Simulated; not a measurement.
Starting geometry of a relaxation of a model of amorphous Ga$_{24}$O$_{38}$Si, as a machine-learned potential (CHGNet) left it. It is a model cell: composition and starting density were chosen by hand, and all elements were melted together.

```yaml
crystal:
  lattice:
    - [9.24576, 0.00000, 0.00000]
    - [0.00000, 9.24576, 0.00000]
    - [0.00000, 0.00000, 9.24576]
  atoms:
    - { symbol: Ga, position: [0.91328, 0.88905, 0.84123] }
    - { symbol: Ga, position: [0.93912, 0.46752, 0.97480] }
    - { symbol: Ga, position: [0.64696, 0.90691, 0.02734] }
    - { symbol: Ga, position: [0.78064, 0.10918, 0.58559] }
    - { symbol: Ga, position: [0.36318, 0.42498, 0.81801] }
    - { symbol: Ga, position: [0.88487, 0.41669, 0.32149] }
    - { symbol: Ga, position: [0.11742, 0.17436, 0.85796] }
    - { symbol: Ga, position: [0.67960, 0.67721, 0.34352] }
    - { symbol: Ga, position: [0.26514, 0.87868, 0.96132] }
    - { symbol: Ga, position: [0.98997, 0.74735, 0.16475] }
    - { symbol: Ga, position: [0.38650, 0.29300, 0.33911] }
    - { symbol: Ga, position: [0.41281, 0.14710, 0.66345] }
    - { symbol: Ga, position: [0.49372, 0.76187, 0.71049] }
    - { symbol: Ga, position: [0.69194, 0.13377, 0.23350] }
    - { symbol: Ga, position: [0.09068, 0.19656, 0.50287] }
    - { symbol: Ga, position: [0.19421, 0.51739, 0.47965] }
    - { symbol: Ga, position: [0.35688, 0.61225, 0.16247] }
    - { symbol: Ga, position: [0.61879, 0.42263, 0.58482] }
    - { symbol: Ga, position: [0.99252, 0.84016, 0.47677] }
    - { symbol: Ga, position: [0.52781, 0.92842, 0.42720] }
    - { symbol: Ga, position: [0.41660, 0.16177, 0.01285] }
    - { symbol: Ga, position: [0.12849, 0.67207, 0.72682] }
    - { symbol: Ga, position: [0.74722, 0.23262, 0.87008] }
    - { symbol: Ga, position: [0.60469, 0.58101, 0.97045] }
    - { symbol: O, position: [0.49868, 0.23264, 0.19081] }
    - { symbol: O, position: [0.71446, 0.48592, 0.41535] }
    - { symbol: O, position: [0.06952, 0.91303, 0.28948] }
    - { symbol: O, position: [0.85902, 0.83556, 0.02998] }
    - { symbol: O, position: [0.30268, 0.76165, 0.79479] }
    - { symbol: O, position: [0.95987, 0.04814, 0.51678] }
    - { symbol: O, position: [0.24850, 0.04620, 0.10566] }
    - { symbol: O, position: [0.78536, 0.03617, 0.77289] }
    - { symbol: O, position: [0.62642, 0.75839, 0.87475] }
    - { symbol: O, position: [0.96244, 0.53131, 0.16926] }
    - { symbol: O, position: [0.56300, 0.64339, 0.17847] }
    - { symbol: O, position: [0.73670, 0.43533, 0.95693] }
    - { symbol: O, position: [0.63922, 0.92653, 0.23337] }
    - { symbol: O, position: [0.02394, 0.61773, 0.88895] }
    - { symbol: O, position: [0.20901, 0.73967, 0.10908] }
    - { symbol: O, position: [0.15208, 0.70624, 0.51224] }
    - { symbol: O, position: [0.04034, 0.38684, 0.45664] }
    - { symbol: O, position: [0.09652, 0.97544, 0.87862] }
    - { symbol: O, position: [0.95384, 0.27729, 0.90512] }
    - { symbol: O, position: [0.25893, 0.28513, 0.94527] }
    - { symbol: O, position: [0.64414, 0.09726, 0.44288] }
    - { symbol: O, position: [0.85837, 0.23124, 0.27409] }
    - { symbol: O, position: [0.22755, 0.15840, 0.35769] }
    - { symbol: O, position: [0.35374, 0.89798, 0.33863] }
    - { symbol: O, position: [0.58155, 0.74786, 0.50593] }
    - { symbol: O, position: [0.87173, 0.73924, 0.34410] }
    - { symbol: O, position: [0.75516, 0.29774, 0.66349] }
    - { symbol: O, position: [0.45234, 0.30508, 0.52849] }
    - { symbol: O, position: [0.45387, 0.96668, 0.95697] }
    - { symbol: O, position: [0.49986, 0.24461, 0.82228] }
    - { symbol: O, position: [0.20634, 0.17176, 0.66807] }
    - { symbol: O, position: [0.52300, 0.53968, 0.71889] }
    - { symbol: O, position: [0.69275, 0.11394, 0.02692] }
    - { symbol: O, position: [0.46599, 0.96086, 0.63046] }
    - { symbol: O, position: [0.31006, 0.48215, 0.31581] }
    - { symbol: O, position: [0.22316, 0.48590, 0.68162] }
    - { symbol: O, position: [0.41213, 0.52446, 0.98844] }
    - { symbol: O, position: [0.95163, 0.78642, 0.67300] }
    - { symbol: Si, position: [0.22707, 0.99374, 0.27050] }
```

Level of theory: PBE, scalar-relativistic without spin-orbit coupling (plane waves to 420 eV, PAW). Sampling: the zone centre alone; Fermi-Dirac width 0.02 eV; no spin polarisation. The cell may change its shape at fixed volume.

Neighbours within Ga-Ga 2.68 Å, Ga-O 2.34 Å, Ga-Si 2.56 Å, O-O 1.58 Å, O-Si 2.12 Å, Si-Si 2.60 Å count as bonded. Two cations that share two anions don't count as bonded, nor two that share one unless they lie closer than Ga-Ga 2.61 Å, Ga-Si 2.49 Å, Si-Si 2.38 Å.

### Question
What does the relaxation do?

### Answer
The energy falls by 10 meV/atom in 11 steps, and the largest force component goes from 0.37 to 0.017 eV/Å. The run converged. Stress components of up to 0.7 GPa stay. Mean coordination at one set of cut-offs (metal atoms count anions alone where O, N, F or Cl are present): Ga 4.50 to 4.50, O 2.95 to 2.95, Si 4.00 to 4.00.

### Question
How do the atoms move (Å, apart from the cell's own change and a common shift)?

### Answer

| atom | dx | dy | dz |
|---|---|---|---|
| Ga8 | -0.01 | 0.22 | -0.04 |
| O38 | 0.15 | -0.04 | 0.05 |
| O46 | -0.06 | 0.10 | -0.11 |
| O37 | 0.08 | -0.11 | 0.01 |
| Ga20 | -0.06 | 0.09 | 0.06 |
| O31 | -0.08 | 0.06 | -0.05 |
| O26 | -0.06 | 0.09 | -0.03 |
| Ga7 | 0.02 | -0.01 | 0.11 |
| O49 | 0.06 | 0.09 | 0.03 |
| Ga6 | -0.09 | 0.04 | 0.02 |
| Ga24 | 0.04 | -0.02 | 0.08 |
| O50 | 0.07 | -0.07 | 0.01 |
| Ga12 | -0.03 | 0.01 | 0.09 |
| O61 | 0.06 | -0.07 | 0.01 |
| O25 | -0.01 | -0.07 | 0.03 |
| O56 | -0.03 | 0.02 | -0.07 |
| Ga17 | 0.02 | -0.05 | -0.06 |
| Ga1 | 0.03 | -0.06 | -0.04 |
| Ga18 | -0.04 | 0.04 | -0.04 |
| Si63 | -0.04 | 0.05 | -0.02 |
| O55 | -0.01 | 0.01 | 0.07 |
| Ga22 | 0.04 | -0.05 | -0.02 |
| O48 | 0.02 | 0.05 | -0.03 |
| O53 | -0.05 | 0.01 | 0.03 |
| Ga14 | 0.04 | -0.04 | -0.01 |
| Ga21 | -0.01 | -0.02 | 0.05 |
| Ga9 | 0.01 | -0.04 | -0.04 |
| O32 | 0.00 | -0.03 | 0.05 |
| O34 | -0.05 | 0.02 | -0.01 |
| O36 | 0.04 | 0.00 | -0.04 |
| O45 | 0.02 | -0.02 | -0.05 |
| O57 | -0.05 | -0.02 | 0.00 |
| O35 | 0.00 | 0.03 | -0.04 |
| Ga2 | 0.04 | -0.03 | 0.01 |
| O58 | -0.01 | 0.05 | 0.01 |
| O51 | -0.04 | -0.02 | 0.00 |
| O30 | -0.04 | 0.02 | 0.01 |
| O28 | 0.01 | -0.03 | -0.03 |
| O27 | -0.01 | 0.05 | 0.00 |
| O42 | 0.01 | -0.04 | -0.03 |
| O62 | 0.04 | -0.01 | -0.01 |
| O60 | 0.00 | -0.04 | -0.01 |
| Ga5 | 0.04 | 0.00 | 0.00 |
| O54 | -0.02 | 0.02 | 0.03 |
| Ga4 | -0.03 | 0.00 | 0.03 |
| Ga15 | 0.00 | -0.04 | 0.01 |
| O44 | 0.01 | 0.03 | 0.01 |
| O43 | 0.00 | -0.03 | 0.02 |
| O40 | 0.00 | -0.01 | -0.03 |
| Ga11 | 0.00 | -0.03 | -0.02 |
| O41 | -0.03 | -0.01 | 0.01 |
| O29 | 0.02 | -0.03 | -0.01 |
| O52 | 0.01 | -0.03 | -0.01 |
| Ga3 | 0.00 | -0.01 | -0.03 |
| Ga16 | -0.03 | -0.02 | 0.00 |
| O47 | -0.01 | -0.02 | 0.02 |
| O33 | -0.02 | 0.01 | 0.02 |
| Ga10 | 0.02 | -0.01 | 0.02 |
| Ga23 | 0.02 | 0.01 | 0.01 |
| Ga13 | 0.01 | -0.02 | -0.02 |
| O59 | -0.02 | -0.02 | 0.01 |
| O39 | 0.01 | 0.00 | 0.02 |
| Ga19 | 0.00 | 0.00 | -0.02 |
